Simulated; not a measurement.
## Defect calculation: Cu_Zn+Zn_Cu in kesterite Cu2ZnSnS4

Computed with PBE, PAW (plane waves to 420 eV). Set-up: 64-site cell; 2×2×2 shifted k-points; start: the Zn site; Cu(2) 3.87 Å away; no spin–orbit coupling; no Hubbard U; the functional nearly closes the host's gap (0.05 eV); energies good to tenths of an eV; relaxed from one start, so a lower configuration may exist.

Neighbours after relaxation, in Å: of the Zn atom: S 2.35, S 2.38, S 2.38, S 2.38; of the Cu atom: S 2.30, S 2.30, S 2.31, S 2.33.

Formation energies E_f are those of the neutral cell. No atoms are exchanged, so E_f doesn't depend on chemical potentials.

The name describes the start; the neighbours show where the atoms ended.

| charge | moment (μB) | largest move off a lattice site (Å) | E_f, elements in their reference phases (eV) |
|---|---|---|---|
| 0 | not spin-polarised | 0.10 | 0.20 |

All states together cost very roughly 30 core-minutes.
